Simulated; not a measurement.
## The (100) surface of rock-salt NbC in its 1x1 cell (cut with top plane C + Nb, bottom plane C + Nb), outermost plane spacing 2.24 Å in the ideal cut

The numbers are results of PBE (plane waves to 420 eV, PAW), not measurements.

Set-up: 4 atoms, C2Nb2, 2.2 Å thick at the start (only two atomic layers: the surface energy, work function and relaxation are this thin slab's own and can differ from those of a thick crystal's surface); mesh 12x12x1; 0.1 eV smearing; dipole correction on; all atoms relaxed; start symmetry kept, larger cells not searched; no spin, no spin-orbit, no U.

The surface energy (mean of both faces) is 1.54 J/m^2 and the surface energy before relaxation comes out as 1.75 J/m². The work function of the top face is 3.39 eV, the energy released by relaxation is 0.26 eV and the cost comes out as about 30 core-seconds (a rough figure).
